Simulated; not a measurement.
Functionals compared on the (111)B surface of zinc-blende InP, P-terminated, NH2 on every top atom (bottom of the slab: 3 H on 4 bottom sites), in the program (plane waves, PAW). The structure was relaxed with PBE; the other rows are single points on it. Cutoff 420 eV (500 eV for r2SCAN).

Model: 47-atom slab, 15.3 Å thick at the start with caps and adatoms, 3x3x1 mesh, Fermi-Dirac 0.025 eV, dipole correction, 8 atoms held, the rest relaxed; start symmetry kept, larger cells not searched; spin-polarised, no spin-orbit, no U. The slab shows no gap on its mesh. The starting moment vanished. It is one candidate, not shown to be the stable structure of the face. These notes are the PBE run's. r2SCAN: The program's check for a lower electronic state was not made.

| functional | work function of the top face (eV) | rough cost of the single point |
|---|---|---|
| PBE | 2.17 | – |
| r2SCAN | [?] | roughly 30 core-minutes |

Fill in the missing entries.


- r2SCAN, work function of the top face (eV): 2.01

The program is an electronic-structure code.
